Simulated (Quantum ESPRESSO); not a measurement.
# Input and output of a self-consistent single point for SrTeO3 (P2_1/c, 20 atoms in the cell) (Quantum ESPRESSO)

Computed with PBEsol, GBRV 1.5 ultrasoft (PBESOL) pseudopotentials (plane waves; Quantum ESPRESSO).

Input as run:

```fortran
&control
 calculation = 'scf'
 prefix = 'SrTeO3'
 outdir = './tmp/'
 pseudo_dir = './'
 verbosity = 'high'
 tprnfor = .true.
 tstress = .true.
/
&system
 ibrav = -12
 celldm(1) = 12.8346607905
 celldm(2) = 1.065938240322
 celldm(3) = 1.277921458776
 celldm(5) = -0.594859224476
 nat = 20
 ntyp = 3
 ecutwfc = 40
 ecutrho = 200
 occupations = 'smearing'
 smearing = 'gaussian'
 degauss = 0.00147
/
&electrons
 conv_thr = 1.0d-10
/
ATOMIC_SPECIES
Sr    87.6200  sr_pbesol_v1.uspp.F.UPF
Te   127.6000  te_pbesol_v1.uspp.F.UPF
O     15.9990  o_pbesol_v1.2.uspp.F.UPF
ATOMIC_POSITIONS angstrom
Sr    5.1750282833    4.5534502640    0.9103277753
Sr   -3.5462392833    2.6861997360    6.0664332247
Sr   -0.9647287833    0.9336252640    2.5780527247
Sr    2.5935177833    6.3060247360    4.3987082753
Te    2.0008197665    6.0093438790    0.7224436015
Te   -0.3720307666    1.2303061210    6.2543173984
Te    2.2094797334    2.3895188790    2.7659368985
Te   -0.5806907334    4.8501311210    4.2108241016
O    -1.8759726334    5.8986496305    3.3406127020
O     3.5047616334    1.3410003695    3.6361482980
O     6.0862721334    2.2788246305    0.1477677980
O    -4.4574831334    4.9608253695    6.8289932020
O     1.0404709776    6.5953211500    2.2163774345
O     0.5883180224    0.6443288500    4.7603835655
O     3.1698285224    2.9754961500    1.2720030655
O    -1.5410395224    4.2641538500    5.7047579345
O    -3.3009548940    0.2085743165    6.5256436337
O     4.9297438940    7.0310756835    0.4511173663
O     2.3482333940    3.8283993165    3.9394978663
O    -0.7194443940    3.4112506835    3.0372631337
K_POINTS automatic
4 3 4  0 0 0
```

The program printed (abridged):

```
     G-vector sticks info
     --------------------
     sticks:   dense  smooth     PW     G-vecs:    dense   smooth      PW
     Sum        2789    2233    647               110615    79089   12455

     bravais-lattice index     =          -12
     lattice parameter (alat)  =      12.8347  a.u.
     unit-cell volume          =    2315.0136 (a.u.)^3
     number of atoms/cell      =           20
     number of atomic types    =            3
     number of electrons       =       136.00
     number of Kohn-Sham states=           82
     kinetic-energy cutoff     =      40.0000  Ry
     charge density cutoff     =     200.0000  Ry
     scf convergence threshold =      1.0E-10
     mixing beta               =       0.7000
     number of iterations used =            8  plain     mixing
     Exchange-correlation= SLA  PW   PSX  PSC
                           (   1   4  10   8   0   0   0)

     crystal axes: (cart. coord. in units of alat)
               a(1) = (   1.000000   0.000000   0.000000 )
               a(2) = (   0.000000   1.065938   0.000000 )
               a(3) = (  -0.760183   0.000000   1.027231 )

     reciprocal axes: (cart. coord. in units 2 pi/alat)
               b(1) = (  1.000000 -0.000000  0.740031 )
               b(2) = (  0.000000  0.938141 -0.000000 )
               b(3) = (  0.000000  0.000000  0.973490 )

     ./sr_pbesol_v1.uspp.F.UPF
     Pseudo is Ultrasoft + core correction, Zval = 10.0
     Using radial grid of  883 points,  6 beta functions with:
     Q(r) pseudized with  6 coefficients,  rinner =    1.400   1.400   1.400
                                                       1.400   1.400

     ./te_pbesol_v1.uspp.F.UPF
     Pseudo is Ultrasoft + core correction, Zval =  6.0
     Using radial grid of  891 points,  5 beta functions with:
     Q(r) pseudized with  6 coefficients,  rinner =    1.800   1.800   1.800
   [... lines left out ...]
        14        O      tau(  14) = (  0.6053100  0.0890000  0.6823200  )
        15        O      tau(  15) = (  0.6053100  0.4110000  0.1823200  )
        16        O      tau(  16) = (  0.3946900  0.5890000  0.8176800  )
        17        O      tau(  17) = (  0.2250100  0.0288100  0.9353400  )
        18        O      tau(  18) = (  0.7749900  0.9711900  0.0646600  )
        19        O      tau(  19) = (  0.7749900  0.5288100  0.5646600  )
        20        O      tau(  20) = (  0.2250100  0.4711900  0.4353400  )

     number of k points=    20  Gaussian smearing, width (Ry)=  0.0015
                       cart. coord. in units 2pi/alat
        k(    1) = (   0.0000000   0.0000000   0.0000000), wk =   0.0416667
        k(    2) = (   0.0000000   0.0000000   0.2433726), wk =   0.0833333
        k(    3) = (   0.0000000   0.0000000  -0.4867452), wk =   0.0416667
   [... 17 lines left out ...]

     Dense  grid:   110615 G-vectors     FFT dimensions: (  60,  64,  80)

     Smooth grid:    79089 G-vectors     FFT dimensions: (  54,  60,  72)

     Initial potential from superposition of free atoms

     starting charge     135.8761, renormalised to     136.0000

     negative rho (up, down):  2.542E-01 0.000E+00
     Self-consistent Calculation

     iteration #  1     ecut=    40.00 Ry     beta= 0.70
     Davidson diagonalization with overlap

---- Real-time Memory Report at c_bands before calling an iterative solver
           416 MiB given to the printing process from OS
           391 MiB allocation reported by mallinfo(arena+hblkhd)
------------------
     ethr =  1.00E-02,  avg # of iterations =  2.0

     negative rho (up, down):  2.582E-01 0.000E+00

     total energy              =    -769.81102600 Ry
     estimated scf accuracy    <       7.27384129 Ry

     iteration #  2     ecut=    40.00 Ry     beta= 0.70
     Davidson diagonalization with overlap

---- Real-time Memory Report at c_bands before calling an iterative solver
           730 MiB given to the printing process from OS
           434 MiB allocation reported by mallinfo(arena+hblkhd)
------------------
     ethr =  5.35E-03,  avg # of iterations =  3.0

     negative rho (up, down):  2.608E-01 0.000E+00

     total energy              =    -770.88439504 Ry
   [... lines left out ...]
     estimated scf accuracy    <       0.08773877 Ry

   [... 9 blocks of this kind left out ...]

     iteration # 13     ecut=    40.00 Ry     beta= 0.70
     Davidson diagonalization with overlap

---- Real-time Memory Report at c_bands before calling an iterative solver
           768 MiB given to the printing process from OS
           453 MiB allocation reported by mallinfo(arena+hblkhd)
------------------
     ethr =  5.66E-13,  avg # of iterations =  6.0

     negative rho (up, down):  2.638E-01 0.000E+00

     total energy              =    -773.60002850 Ry
     estimated scf accuracy    <          2.0E-10 Ry

     iteration # 14     ecut=    40.00 Ry     beta= 0.70
     Davidson diagonalization with overlap

---- Real-time Memory Report at c_bands before calling an iterative solver
           768 MiB given to the printing process from OS
           453 MiB allocation reported by mallinfo(arena+hblkhd)
------------------
     ethr =  1.49E-13,  avg # of iterations =  2.0

     negative rho (up, down):  2.638E-01 0.000E+00
     End of self-consistent calculation

          k = 0.0000 0.0000 0.0000 (  9911 PWs)   bands (ev):

   -26.6409 -26.6285 -26.6227 -26.6160 -12.9210 -12.7937 -12.6891 -12.6619
   -11.4392 -11.3780 -11.3296 -11.3078 -11.2556 -11.0970 -11.0888 -10.9883
    -8.7513  -8.7424  -8.7352  -8.7232  -8.6417  -8.5841  -8.5815  -8.4809
    -8.4792  -8.4347  -8.3575  -8.2801  -3.4602  -3.2290  -3.0566  -3.0181
     0.8493   0.9447   1.0015   1.0717   1.3416   1.4367   1.5019   1.8159
     1.8449   2.0502   2.2063   2.2129   3.3479   3.3982   3.5466   3.5821
     3.6478   3.8501   3.8755   3.9535   4.1836   4.2081   4.3346   4.4128
     4.4769   4.5014   4.6076   4.6646   4.7306   4.7395   4.8011   4.8601
     5.0362   5.3880   5.4047   5.4687   9.2190   9.7087  10.2625  10.2750
    10.5166  10.5887  10.7717  11.0642  11.2690  11.3084  11.7661  11.9071
    12.4116  12.7576

     occupation numbers
     1.0000   1.0000   1.0000   1.0000   1.0000   1.0000   1.0000   1.0000
     1.0000   1.0000   1.0000   1.0000   1.0000   1.0000   1.0000   1.0000
     1.0000   1.0000   1.0000   1.0000   1.0000   1.0000   1.0000   1.0000
     1.0000   1.0000   1.0000   1.0000   1.0000   1.0000   1.0000   1.0000
     1.0000   1.0000   1.0000   1.0000   1.0000   1.0000   1.0000   1.0000
     1.0000   1.0000   1.0000   1.0000   1.0000   1.0000   1.0000   1.0000
     1.0000   1.0000   1.0000   1.0000   1.0000   1.0000   1.0000   1.0000
     1.0000   1.0000   1.0000   1.0000   1.0000   1.0000   1.0000   1.0000
     1.0000   1.0000   1.0000   1.0000   0.0000   0.0000   0.0000   0.0000
     0.0000   0.0000   0.0000   0.0000   0.0000   0.0000   0.0000   0.0000
     0.0000   0.0000

          k = 0.0000 0.0000 0.2434 (  9882 PWs)   bands (ev):

   -26.6396 -26.6314 -26.6206 -26.6165 -12.9223 -12.8288 -12.7167 -12.7076
   -11.4016 -11.3284 -11.3032 -11.2619 -11.1987 -11.0955 -11.0567 -11.0026
    -8.7559  -8.7435  -8.7172  -8.7164  -8.6675  -8.6363  -8.5642  -8.5415
    -8.5010  -8.4716  -8.3442  -8.3062  -3.4614  -3.1634  -3.1326  -3.0036
     0.9125   1.0089   1.1358   1.1841   1.2010   1.4446   1.5024   1.7399
   [... lines left out ...]
     the Fermi energy is     8.0749 ev
!    total energy              =    -773.60002850 Ry
   [... lines left out ...]
     atom    9 type  3   force =    -0.04982137    0.04732855   -0.03565625
     atom   10 type  3   force =     0.04982137   -0.04732855    0.03565625
     atom   11 type  3   force =     0.04982137    0.04732855    0.03565625
     atom   12 type  3   force =    -0.04982137   -0.04732855   -0.03565625
     atom   13 type  3   force =    -0.03552169    0.02385717    0.06744872
     atom   14 type  3   force =     0.03552169   -0.02385717   -0.06744872
     atom   15 type  3   force =     0.03552169    0.02385717   -0.06744872
     atom   16 type  3   force =    -0.03552169   -0.02385717    0.06744872
     atom   17 type  3   force =    -0.00196528    0.06345307   -0.05462092
     atom   18 type  3   force =     0.00196528   -0.06345307    0.05462092
     atom   19 type  3   force =     0.00196528    0.06345307    0.05462092
     atom   20 type  3   force =    -0.00196528   -0.06345307   -0.05462092

     Total force =     0.340270     Total SCF correction =     0.000006

     negative rho (up, down):  2.638E-01 0.000E+00
          total   stress  (Ry/bohr**3)                   (kbar)     P=       56.45
   0.00023017   0.00000000  -0.00002027           33.86        0.00       -2.98
   0.00000000   0.00038404   0.00000000            0.00       56.49        0.00
  -0.00002027   0.00000000   0.00053706           -2.98        0.00       79.00

   JOB DONE.
```

The run converged in 14 iterations.

The starting cell comes from a database of computed structures (which also holds hypothetical and non-ambient phases and stackings), without a prior relaxation at this level. With a pressure of about 6 GPa the cell is away from its equilibrium volume at this level. Forces in this geometry exceed 1 eV/Å.

Cost on one core of a shared machine: roughly 10 min.
